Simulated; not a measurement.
# fcc Al (1 1 1) on zinc-blende InAs (1 1 1) (film strained to the substrate, faces as cut)

A periodic stack without vacuum, fcc Al (1 1 1) on zinc-blende InAs (1 1 1) (film strained to the substrate, faces as cut): substrate slab As12In12, film Al28, surface cells [[1, 1], [-2, 1]] and [[-2, 3], [-1, -2]], film strained by +0.2 and +0.2 %, faces In/As and Al/Al as cut (like faces can put a slab off its formula).

The start was prepared with a machine-learned potential, and the result is one local minimum, with the in-plane cell held and forces under 0.04 eV/Å; the film can end far from its bulk form.

Calculation: PBE (plane waves to 420 eV, PAW). Scalar-relativistic, without spin–orbit coupling; the runs are not spin-polarised; PBE gaps are too small against experiment. Its k-point mesh 4×4×1, Fermi–Dirac width 0.05 eV.

```
Item                                                                                        Value
--------------------------------------------------------------------------------  ---------------
interface area                                                                            49.7 Å²
period                                                                                    23.99 Å
gaps between the outermost planes at the two interfaces                           2.29 and 2.60 Å
Al–In contacts across the interfaces within 1.22 times the sum of covalent radii   5, mean 2.99 Å
Al–As contacts across the interfaces within 1.22 times the sum of covalent radii   4, mean 2.66 Å
slope of the mean potential energy in the substrate                                -1.4 MV/cm × e
```

```
CELL_PARAMETERS angstrom
      7.57578     0.00005     0.03923
     -3.78786     6.56087    -0.03405
     -3.66490     1.40597    23.96908
ATOMIC_POSITIONS crystal
  As 0.78425 0.63958 0.09515
  As 0.44926 0.97582 0.09425
  As 0.11330 0.30530 0.09308
  As 0.17151 0.60882 0.24336
  As 0.83601 0.94241 0.24379
  As 0.50179 0.27608 0.24374
  As 0.55797 0.57628 0.39440
  As 0.22377 0.90832 0.39375
  As 0.88972 0.24614 0.39050
  As 0.95191 0.54113 0.55152
  As 0.61755 0.87973 0.54589
  As 0.27259 0.20649 0.54583
  In 0.43651 0.64835 0.05680
  In 0.10090 0.98040 0.05337
  In 0.76599 0.31639 0.05299
  In 0.82377 0.61652 0.20710
  In 0.48921 0.95153 0.20641
  In 0.15472 0.28209 0.20553
  In 0.21323 0.58662 0.35514
  In 0.87683 0.91642 0.35585
  In 0.54004 0.25101 0.35548
  In 0.60103 0.54952 0.50697
  In 0.26367 0.88388 0.50601
  In 0.92783 0.21706 0.50155
  Al 0.48068 0.50761 0.65500
  Al 0.62363 0.22184 0.65467
  Al 0.76618 0.93842 0.64789
  Al 0.05004 0.36707 0.65041
  Al 0.19307 0.08091 0.64712
  Al 0.34338 0.79355 0.65927
  Al 0.90763 0.65388 0.64905
  Al 0.61729 0.96421 0.75180
  Al 0.75692 0.68004 0.75133
  Al 0.89905 0.39548 0.74958
  Al 0.18151 0.82061 0.75209
  Al 0.32415 0.53133 0.75315
  Al 0.46543 0.24643 0.75069
  Al 0.04020 0.10369 0.75156
  Al 0.74135 0.41741 0.84656
  Al 0.88693 0.13460 0.84603
  Al 0.02829 0.84838 0.84705
  Al 0.31231 0.27411 0.84649
  Al 0.45788 0.99022 0.84503
  Al 0.59782 0.70340 0.84541
  Al 0.17015 0.56231 0.84567
  Al 0.86953 0.87119 0.94327
  Al 0.01464 0.58750 0.94318
  Al 0.16038 0.30439 0.94451
  Al 0.44454 0.73430 0.94220
  Al 0.58653 0.44407 0.94423
  Al 0.73151 0.15824 0.94344
  Al 0.30090 0.01468 0.94411
```
